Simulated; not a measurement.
**A computed series for BP: alloy series**

Base system: BP in the zinc blende structure (space group F-43m, No. 216).

BP is modelled in the cubic space group F-43m (No. 216), the zinc blende structure, Pearson symbol cF8. Cell: a = 4.5366 Å, b = 4.5366 Å, c = 4.5366 Å, α = 90.00°, β = 90.00°, γ = 90.00°. P on 4c is coordinated by 4 B at 1.964 Å (tetrahedral). B on 4a sees 4 P at 1.964 Å (tetrahedral). (Neighbours: up to the widest gap in distance over summed covalent radii, below 1.35, at either atom.)
(The calculation used a cell of 2 atoms; values per cell refer to that cell.)

The other end (x = 1) is AuB in the zinc blende structure (space group F-43m, No. 216; a hypothetical phase, not in the database extracts checked): 15.23 Å³/atom, gap zero; this end may not be an ambient phase.

Au replaces a fraction x of P; each row is one arrangement (x, atoms in the cell, starting space group or random), fully relaxed.

All numbers come from r2SCAN (PAW; 500 eV plane waves; scalar-relativistic without spin-orbit coupling).

Notes on the quantities. mixing energy: to 0.01 eV only: unlike meshes or grids; against an end that may be hypothetical.

```json
[
 {"variant": "base", "mixing energy": "–", "shortest interatomic distance": "1.964 Å"},
 {"variant": "x(Au) = 0.25, 8 atoms, Pmm2", "mixing energy": "+0.11 eV/atom", "shortest interatomic distance": "1.932 Å"},
 {"variant": "x(Au) = 0.5, 4 atoms, R3m", "mixing energy": "+0.06 eV/atom", "shortest interatomic distance": "1.926 Å"},
 {"variant": "x(Au) = 0.75, 8 atoms, Cm", "mixing energy": "-0.03 eV/atom", "shortest interatomic distance": "1.730 Å"}
]
```

Each cell is one ordered arrangement of few atoms, which overstates ordering effects compared with a random alloy. No phonon test of stability was made. The final runs are not spin-polarised. Under x(Au) = 0.75, 8 atoms, Cm the cell changed shape so far that it is another structure.
